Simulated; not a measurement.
Consider Mg₂Si (space group Fm-3m, No. 225; a = 6.338 Å).

All numbers come from r2SCAN (plane waves to 500 eV, PAW, no spin-orbit coupling).

For the base:

The lattice parameter a comes out as 6.338 Å and the band gap comes out as 0.45 eV. The electron mass comes out as 0.56 mₑ along k, 0.19 mₑ across (at X) and the smallest direct gap is 2.48 eV.

One thing is altered: cell and atoms relaxed at a pressure of 22.5 GPa.

### Question
How does this affect the lattice parameter a?

### Answer
The lattice parameter a decreases by 0.490 Å (6.338 Å → 5.848 Å).

### Question
Estimate the effect on the band gap.

### Answer
The band gap shrinks by 0.342 eV (0.45 eV → 0.10 eV).

### Question
What happens to the electron mass?

### Answer
The electron mass becomes 0.58 mₑ along k, 0.17 mₑ across (at X) (base: 0.56 mₑ along k, 0.19 mₑ across (at X)).

### Question
What happens to the smallest direct gap?

### Answer
The smallest direct gap decreases by 0.02 eV (2.48 eV → 2.46 eV).

Load acts through the strain it causes; cell and atoms are relaxed under it. Effective masses come from finite differences of ±0.01 Å⁻¹. Along k means along the line from Γ to the band edge. No phonon test of stability was made. Competing high-pressure phases were not computed. The zero or small gap of Mg2Si under pressure 22.5 GPa can change with the level of theory.

The program is a code for electronic structure.
